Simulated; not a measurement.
**Point-defect migration in CaS (Fm-3m)**

Some mobile defects of CaS (Fm-3m). Calculation: PBE, PAW (plane waves to 420 eV).

Each figure is the lowest single hop between equivalent sites among the routes that converged and passed our checks, counted from the lowest site run. It need not be the barrier to long-range diffusion, and untried routes may lie lower. Climbing-image NEB, static nuclei, fixed cells, no finite-size correction; on the finer meshes named, energies are single points at the band's geometries. Saddle orders were checked for a part of the study's bands only and are not shown. Vacancies start on their lattice site; split forms were not set up. Charge states are imposed.

```tsv
Defect	Route	Hop (Å)	Direction in the unit cell	Neighbours at the saddle	Cell	Barrier (eV)
interstitial Na, charge +1	Na moves farthest	2.85	(0.50, 0.00, 0.00)	2 Ca at 2.59; 2 S at 2.36 Å	64 sites, 2×2×2 shifted	1.15
Ca vacancy, charge -2	a nearby Ca jumps into the vacancy	3.85	(0.00, -0.48, -0.48)	2 S at 2.53, 2 S at 2.95 Å	64 sites, 2×2×2 shifted	?
interstitial Cu, charge +1	Cu moves farthest	2.85	(0.50, 0.00, 0.00)	2 Ca at 2.57; 2 S at 2.11 Å	64 sites, 2×2×2 shifted	0.94
```

### Question
Some entries are withheld; supply them.

### Answer

- Ca vacancy, charge -2, Barrier (eV): 1.83
